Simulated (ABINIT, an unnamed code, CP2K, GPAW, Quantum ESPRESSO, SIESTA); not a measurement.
# PbTe (Fm-3m, 2 atoms in the cell) computed with different codes at matched settings

Self-consistent single point.

```xyz
2
Lattice="0.0000 3.2300 3.2300 3.2300 0.0000 3.2300 3.2300 3.2300 0.0000" Properties=species:S:1:pos:R:3 pbc="T T T"
Te     3.2300     3.2300     3.2300
Pb     0.0000     0.0000     0.0000
```

Shared settings, as the unnamed code writes them: kpoints.mp_grid.grid = 9 9 9; scf.occupations.method = fermi_dirac; scf.occupations.width = 0.01 eV. Potentials and cutoffs stand in the table.

```tsv
code	model	pressure (GPa)	cutoff
GPAW	PBEsol, GPAW PAW datasets PBEsol (made by gpaw-setup)	-0.66	600 eV
CP2K	PBEsol, GPW, DZVP-MOLOPT-SR-GTH basis, GTH-PBE potentials (GTH_POTENTIALS)	1.08	grid 400 Ry
ABINIT	PBEsol, norm-conserving pseudopotentials (PseudoDojo nc-sr-04 PBEsol standard)	-0.45	41 Ha
Quantum ESPRESSO	PBEsol, SSSP 1.1.2 efficiency (PBE) pseudopotentials	-0.43	55 Ry
unnamed code	PBEsol, default PAW files made with PBE	-0.38	420 eV
SIESTA	GGA PBEsol, numerical atomic orbitals DZP, PseudoDojo PBEsol standard norm-conserving potentials (rewritten from UPF to PSML)	0.15	grid 300 Ry
```

On the unnamed code's run: spin-orbit coupling is off.

The spread over the programs that give each value: pressure within 1.74 GPa.

CP2K and SIESTA use small atom-centred bases, whose incompleteness enters pressures, forces and empty levels differently from a plane-wave cutoff. The unnamed code's pressure is given at a fixed set of plane waves, as the other plane-wave codes print theirs. In the pressure, CP2K (by 1.52) lies more than 1 GPa from the median of the plane-wave programs. Its Pb potential has only 4 valence electrons, with the 5d shell frozen in the core, so the basis need not be the only cause.

This mesh misses zone-boundary points where a band edge of such crystals can lie, so no gaps are given.

The starting cell has typed, rounded lattice constants, without a prior relaxation at this level.

Left out of this page: Elk and FLEUR (not drawn, or without a comparable value).

Keys are those of the unnamed code.
